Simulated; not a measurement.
We consider BeI₂ (Ibam, No. 72), described by r²SCAN-D4 (PAW).

Settings: plane-wave cutoff 500 eV, 10×10×10 k mesh, gaussian smearing 0.02 eV, scalar-relativistic PAW data made under PBE.

Computed at the level's own relaxed cell.

Question: Predict the equilibrium volume per atom and band gap.

Answer: 
- equilibrium volume per atom = 35.13 Å³/atom
- band gap = 4.33 eV (on the SCF k mesh)

Spin–orbit coupling is not included; with these elements it can move the gap by several tenths of an eV or more.

Static lattice: no zero-point or thermal effects.

It cost roughly 17 core-minutes of CPU time.
